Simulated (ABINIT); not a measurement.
Worked example: self-consistent single point of SrClF (P4/nmm, 6 atoms in the cell) in ABINIT.

Computed with PBEsol, norm-conserving pseudopotentials (PseudoDojo nc-sr-04 PBEsol standard) (plane waves; ABINIT).

The change in words: lattice scaled by 0.98. Reference geometry:
```
CELL_PARAMETERS angstrom
      4.12963     0.00000     0.00000
      0.00000     4.12963     0.00000
      0.00000     0.00000     6.97661
ATOMIC_POSITIONS crystal
  Sr 0.00000 0.50000 0.79950
  Sr 0.50000 0.00000 0.20050
  Cl 0.50000 0.00000 0.64490
  Cl 0.00000 0.50000 0.35510
  F  0.50000 0.50000 0.00000
  F  0.00000 0.00000 0.00000
```

Reference input (self-consistent single point, DFT, PBEsol, plane waves, norm-conserving pseudopotentials (PseudoDojo nc-sr-04 PBEsol standard)): pseudos = [Sr.upf, Cl.upf, F.upf]; ecut = 42 Ha; occopt = 3; tsmear = 0.00036749 Ha; ngkpt = 7 7 4; nshiftk = 1; shiftk = 0 0 0; potentials = PseudoDojo nc-sr-04 PBEsol standard; nband = 31; kptopt = 1; nstep = 50; tolvrs = 1e-10. This run's input differs from it in these lines:

```diff
@@ -5,5 +5,5 @@
 rprim
-         7.8038696960    0.0000000000    0.0000000000
-         0.0000000000    7.8038696960    0.0000000000
-         0.0000000000    0.0000000000   13.1838821783
+         7.6477915462    0.0000000000    0.0000000000
+         0.0000000000    7.6477915462    0.0000000000
+         0.0000000000    0.0000000000   12.9202049127
 natom 6
```

Log, with long lists cut:

```
--- !BeginCycle
solver: {iscf: 7, nstep: 50, nline: 4, wfoptalg: 0, }
tolerances: {tolvrs: 1.00E-10, }
...

     iter   Etot(hartree)      deltaE(h)  residm     vres2
 ETOT  1  -150.55732165863    -1.506E+02 1.195E-01 1.218E+03
 ETOT  2  -150.62551519624    -6.819E-02 7.251E-03 5.016E+02
 ETOT  3  -150.77987843681    -1.544E-01 3.889E-03 1.497E+02
 ETOT  4  -150.78699081166    -7.112E-03 1.511E-03 2.461E+01
 ETOT  5  -150.78762887706    -6.381E-04 1.629E-03 9.329E-01
   [... 3 lines left out ...]
 ETOT  9  -150.78765734146    -6.429E-09 3.191E-04 8.329E-07
 ETOT 10  -150.78765734152    -6.469E-11 2.943E-04 2.378E-08
 ETOT 11  -150.78765734152    -2.046E-12 2.673E-04 1.346E-09
 ETOT 12  -150.78765734152     3.922E-12 2.218E-04 8.205E-11
 At SCF step   12       vres2   =  8.21E-11 < tolvrs=  1.00E-10 =>converged.

 Cartesian components of stress tensor (hartree/bohr^3)
  sigma(1 1)= -6.27485599E-05  sigma(3 2)=  0.00000000E+00
  sigma(2 2)= -6.27485599E-05  sigma(3 1)=  0.00000000E+00
  sigma(3 3)= -6.19206224E-05  sigma(2 1)=  0.00000000E+00

 ----iterations are completed or convergence reached----

 reduced coordinates (array xred) for    6 atoms
       0.000000000000      0.500000000000      0.799500000000
       0.500000000000      0.000000000000      0.200500000000
       0.500000000000      0.000000000000      0.644900000000
       0.000000000000      0.500000000000      0.355100000000
       0.500000000000      0.500000000000      0.000000000000
       0.000000000000      0.000000000000      0.000000000000
 cartesian forces (eV/Angstrom) at end:
   [... lines left out ...]
 Fermi (or HOMO) energy (hartree) =   0.29235   Average Vxc (hartree)=  -0.37043
 Fermi (or HOMO) energy (eV) =   7.95528   Average Vxc (eV)= -10.07988
   [... lines left out ...]
total_energy        : -1.50787657341518E+02
total_energy_eV     : -4.10314082527020E+03
band_energy         : -1.12920859788433E+01
...

-Cartesian components of stress tensor (GPa)         [Pressure=  1.8380E+00 GPa]
- sigma(1 1)= -1.84612606E+00  sigma(3 2)=  0.00000000E+00
- sigma(2 2)= -1.84612606E+00  sigma(3 1)=  0.00000000E+00
- sigma(3 3)= -1.82176730E+00  sigma(2 1)=  0.00000000E+00

 Calculation completed.
```

The run converged in 12 iterations. Against the reference run the free energy is nearly the same (within 1 meV/atom), the pressure goes from -1.72 to 1.84 GPa, the largest force goes from 0.081 to 0.149 eV/Å and the gap on the mesh goes from 5.780 to 5.722 eV.

The starting cell comes from a database of computed structures (which also holds hypothetical and non-ambient phases and stackings), without a prior relaxation at this level. For this run, on top of that: lattice scaled by 0.98.

Cost on one core of a shared machine: roughly 8 min.
